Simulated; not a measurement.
Si vacancy + 1 H in metastable 2H silicon carbide: one set of geometries, relaxed with PBE, evaluated (PAW, plane waves to 420 eV, 500 eV under r2SCAN) with PBE, r2SCAN.

Set-up: 96-site cell; 2×2×2 shifted k-points; start: the Si site; 1 H on the vacancy's neighbours; charged states image-corrected; corrections pass 1 eV, so highly charged states may be off by several tenths; relaxed from one start, so a lower configuration may exist; total moments 1, 0 and 1 μB at charges 0, −1 and −2, where charge −1 is a broken-symmetry singlet with opposed atomic moments; high-spin states aren't compared and may lie lower, which would shift the levels; flagged in the runs: a host whose relaxation on this sampling wasn't shown to rest.

```
quantity                                                              PBE  r2SCAN
-------------------------------------------------------------------  ----  ------
host gap (eV)                                                        2.31    2.68
ε(0/−1) above the VBM (eV)                                           0.73    1.03
ε(−1/−2) above the VBM (eV)                                          1.42    1.68
neutral formation energy against H2 molecule in a box, silicon (eV)  5.73    5.67
largest moment on one atom at charge 0 (μB)                          0.35    0.40
largest moment on one atom at charge −1 (μB)                         0.29    0.36
largest moment on one atom at charge −2 (μB)                         0.18    0.21
```

PBE narrows the gap by 0.37 eV against r2SCAN, the highest level run, and puts the levels 0.28 eV lower above the valence-band maximum on average.

The program is a first-principles code.
